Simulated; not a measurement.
Consider the following.

```xyz
2
Lattice="-0.0310 2.1434 2.2025 2.1434 -0.0310 2.2025 2.1124 2.1124 0.0000" Properties=species:S:1:pos:R:3 pbc="T T T"
Si     0.0000     0.0000    -0.0069
C      1.0562     1.0562     1.1081
```

These are PBE with spin-orbit coupling, rigid bands (plane waves, PAW) values and carry that method's errors. Condition of this run: uniaxial stress along [110] of 15 GPa (compression positive) (the target of the relaxation). Cell: cell and atoms relaxed with PBEsol, then loaded as said.

### Question
Predict the electron conductivity mass (n e² τ/σ) at 300 K, by direction if it differs.

### Answer
0.34 (x), 0.34 (y), 0.24 (z) mₑ.

### Question
Predict the hole conductivity mass (n e² τ/σ) at 300 K from the diagonal elements of σ along x, y and z.

### Answer
0.50 (x), 0.50 (y), 0.73 (z) mₑ. x and y aren't principal axes here: the xy element of σ is positive and nearly as large as xx, so holes are far lighter along [110], the axis of compression, than along [1-10].

### Question
And the band gap?

### Answer
1.02 eV at this level; semilocal functionals usually fall short of the measured gap.

Rigid bands, one relaxation time for all states, no polarons. Geometry: cell and atoms relaxed with PBEsol.
